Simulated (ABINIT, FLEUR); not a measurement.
A FLEUR input for a self-consistent single point of Si (P1, 4 atoms in the cell) (DFT, LDA (Perdew-Zunger), all-electron FLAPW (FLEUR), scalar-relativistic valence):

Input of the input generator:

```
Si
&input film=f /
7.2401450048 0.0000001139 0.0000000000
-3.6200726011 6.2701494443 0.0000000000
0.0000000000 0.0000000000 11.9669174513
1.0
1.0 1.0 1.0

4
14 0.3296000000 0.6662830000 0.0691080000
14 0.6669250000 0.3287620000 0.9363040000
14 0.6571440000 0.3296870000 0.5605850000
14 0.3463310000 0.6752680000 0.4340030000

&comp jspins=1 /
&exco xctyp='pz' /
&kpt div1=7 div2=7 div3=4 gamma=t /
&end /
```

```xml
<?xml version="1.0" encoding="UTF-8" standalone="no"?>
<fleurInput fleurInputVersion="0.39">
   <comment>
      Si                                                                                                  
   </comment>
   <calculationSetup>
      <cutoffs Kmax="4.0" Gmax="16.0" GmaxXC="16.0" numbands="0"/>
      <scfLoop itmax="60" minDistance="0.00001" maxIterBroyd="15" imix="Anderson" alpha="0.05" precondParam="0.0" spinf="2.0"/>
      <coreElectrons ctail="T" frcor="F" kcrel="0" coretail_lmax="0"/>
      <xcFunctional name="pz" relativisticCorrections="F"/>
      <magnetism jspins="1"/>
      <soc l_soc="F" theta="0.0" phi="0.0" spav="F"/>
      <expertModes spex="0" secvar="F"/>
      <geometryOptimization l_f="T" forcealpha="1.0" forcemix="BFGS" epsdisp="0.00001" epsforce="0.00001"/>
      <ldaU l_linMix="F" mixParam="0.05" spinf="1.0"/>
   </calculationSetup>
   <cell>
      <bzIntegration valenceElectrons="16.0" mode="hist" fermiSmearingEnergy="0.00036749">
         <kPointListSelection listName="default-1"/>
         <!-- k-points included here -->
         <xi:include xmlns:xi="http://www.w3.org/2001/XInclude" href="kpts.xml"> </xi:include>
      </bzIntegration>
      <!-- symmetry operations included here -->
      <xi:include xmlns:xi="http://www.w3.org/2001/XInclude" href="sym.xml"> </xi:include>
      <bulkLattice scale="1.0">
         <bravaisMatrix>
            <row-1>    7.2401450047999996     0.0000001139000000     0.0000000000000000</row-1>
            <row-2>   -3.6200726011000000     6.2701494443000003     0.0000000000000000</row-2>
            <row-3>    0.0000000000000000     0.0000000000000000    11.9669174513000005</row-3>
         </bravaisMatrix>
      </bulkLattice>
   </cell>
   <atomSpecies>
      <species name="Silicon (Si)" element="Si" atomicNumber="14">
         <mtSphere radius="2.04" gridPoints="705" logIncrement="0.016"/>
         <atomicCutoffs lmax="8" lnonsphr="6"/>
         <electronConfig flipSpins="F">
            <coreConfig>(1s1/2) (2s1/2) (2p1/2) (2p3/2)</coreConfig>
            <valenceConfig>(3s1/2) (3p1/2) (3p3/2)</valenceConfig>
            <stateOccupation state="(3p1/2)" spinUp="0.3333333333333" spinDown="0.3333333333333"/>
            <stateOccupation state="(3p3/2)" spinUp="0.6666666666667" spinDown="0.6666666666667"/>
         </electronConfig>
         <energyParameters s="3" p="3" d="3" f="4"/>
      </species>
   </atomSpecies>
   <atomGroups>
      <atomGroup species="Silicon (Si)">
         <relPos label="                   1">.3296000000 -.3337170000 .0691080000</relPos>
         <force calculate="T" relaxXYZ="TTT"/>
      </atomGroup>
      <atomGroup species="Silicon (Si)">
         <relPos label="                   2">-.3330750000 .3287620000 -.0636960000</relPos>
         <force calculate="T" relaxXYZ="TTT"/>
      </atomGroup>
      <atomGroup species="Silicon (Si)">
         <relPos label="                   3">-.3428560000 .3296870000 -.4394150000</relPos>
         <force calculate="T" relaxXYZ="TTT"/>
      </atomGroup>
      <atomGroup species="Silicon (Si)">
         <relPos label="                   4">.3463310000 -.3247320000 .4340030000</relPos>
         <force calculate="T" relaxXYZ="TTT"/>
      </atomGroup>
   </atomGroups>
   <output dos="F" band="F" slice="F">
      <checks vchk="F" cdinf="F"/>
      <bandDOS minEnergy="-.5*Htr" maxEnergy="0.5*Htr" sigma="0.015" storeEVData="T"/>
      <vacuumDOS vacdos="F" integ="F" star="F" nstars="0" locx1="0.0" locy1="0.0" locx2="0.0" locy2="0.0" nstm="0" tworkf="0.0"/>
      <unfoldingBand unfoldBand="F" supercellX="1" supercellY="1" supercellZ="1"/>
      <plotting iplot="0" polar="F">
         <plot TwoD="T" vec1="  1.0  0.0  0.0" vec2="  0.0  1.0  0.0" vec3="  0.0  0.0  1.0" zero="  0.0  0.0  0.0" file="plot"/>
      </plotting>
      <chargeDensitySlicing numkpt="0" minEigenval="0.0" maxEigenval="0.0" nnne="0" pallst="F"/>
      <specialOutput eonly="F"/>
      <magneticCircularDichroism mcd="F" energyLo="-10.0" energyUp="0.0"/>
   </output>
  <!-- We include the file relax.xml here to enable relaxations (see documentation) -->
  <xi:include xmlns:xi="http://www.w3.org/2001/XInclude" href="relax.xml"> <xi:fallback/> </xi:include>
</fleurInput>
```

Q: Give the ABINIT input for the same structure, mesh, smearing and functional.

A: This is the input that was run; spellings and numerical settings could be chosen otherwise.

```
# Si, JTH v2.0 LDA PAW
pp_dirpath "./"
pseudos "Si.LDA_PW-JTH.xml"
acell 3*1.0
rprim
         7.2401454958    0.0000000000    0.0000000000
        -3.6200727479    6.2701490760    0.0000000000
         0.0000000000    0.0000000000   11.9669174513
natom 4
ntypat 1
znucl 14
typat 1 1 1 1
xred
         0.3296000000    0.6662830000    0.0691080000
         0.6669250000    0.3287620000    0.9363040000
         0.6571440000    0.3296870000    0.5605850000
         0.3463310000    0.6752680000    0.4340030000
ecut 544 eV
pawecutdg 1088 eV
pawxcdev 0
ixc 7
occopt 3
tsmear 0.01 eV
nband 13
kptopt 1
ngkpt 7 7 4
nshiftk 1
shiftk 0 0 0
nstep 100
tolvrs 1.0e-12
prtwf 0
prtden 0
```

Basis settings and potentials, where a program has them, do not carry over. This input uses DFT, LDA (PW92), plane waves, PAW (JTH v2.0 LDA PAW). LDA parametrisations can differ slightly between programs.

The starting cell comes from a database of computed structures (which also holds hypothetical and non-ambient phases and stackings), without a prior relaxation at this level. Its atoms were displaced at random from the sites of space group no. 194.
